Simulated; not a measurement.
CsPbCl₃ under load (untilted five-atom perovskite cell, space group P4/mmm; the real crystal has tilted octahedra at room temperature), PBEsol with spin-orbit coupling, rigid bands run with an electronic-structure code. Condition of this run: uniaxial stress zz = 1 GPa (compression positive) (the target of the relaxation). Band gap 0.56 eV, N_c = 1.38e18 cm⁻³ and N_v = 1.17e18 cm⁻³ at 300 K, conductivity masses along y (a = (5.63, 0.00, 0.00) Å; b = (0.00, 5.63, 0.00) Å; c = (0.00, 0.00, 5.53) Å) of 0.155 mₑ (electrons) and 0.142 mₑ (holes). Take k_BT = 0.02585 eV.

### Question
What thermal injection velocity √(2k_BT/πm) limits a ballistic channel along the direction named?

### Answer
1.37e7 cm/s for electrons and 1.43e7 cm/s for holes, a ratio of √(m_h/m_e) = 0.957, for dilute carriers.

### Question
What built-in voltage has an abrupt junction with N_A = 1e16 and N_D = 1e17 cm⁻³, all dopants ionised?

### Answer
V_bi = E_g/e − (k_BT/e) ln(N_c N_v/(N_A N_D)) = 0.56 − 0.02585 × 7.39 = 0.37 V, for the computed gap.

### Question
Find the intrinsic carrier density and the intrinsic Fermi level.

### Answer
n_i = √(N_c N_v) exp(−E_g/2k_BT) = 1.27e18 × exp(−10.83) = 2.5e13 cm⁻³. The level lies (k_BT/2) ln(N_v/N_c) = -2 meV from mid-gap (positive towards the conduction band). Each 0.1 eV added to the gap lowers n_i by a factor of 6.9.

PBEsol with spin-orbit coupling puts the gap of this wide-gap halide far too low, so the real intrinsic density is lower by many orders of magnitude and the real built-in voltage much higher. Rigid bands with the computed gap; masses take one relaxation time for all states.
